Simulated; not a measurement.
The parent structure is AlHO2 (space group Cmc2_1, No. 36; a = 2.869 Å, b = 11.883 Å, c = 3.715 Å; layered, stacked along the Cartesian x axis).

Levels (PAW): PBEsol (420 eV, without spin-orbit coupling); HSE06 (420 eV, no SOC).

Its gap is 5.40 eV with PBEsol and 7.32 eV with HSE06.

Now apply this change: a hydrostatic pressure of 0.7 GPa.

With PBEsol the gap becomes 5.45 eV.

Q: If the HSE06 correction stayed the same, what would the HSE06 gap be, and what does the HSE06 run give?

A: A rigid correction of +1.92 eV gives 7.37 eV. The HSE06 run gives 7.38 eV, so the two effects roughly add.

Single points use the geometry relaxed with PBEsol. The hybrid gap comes from the SCF mesh plus the semilocal run's edge points and a few special points and is an upper bound. Load acts through the strain it causes; cell and atoms are relaxed under it. Stability against distortions was not tested. No dispersion term is included in the PBEsol runs.
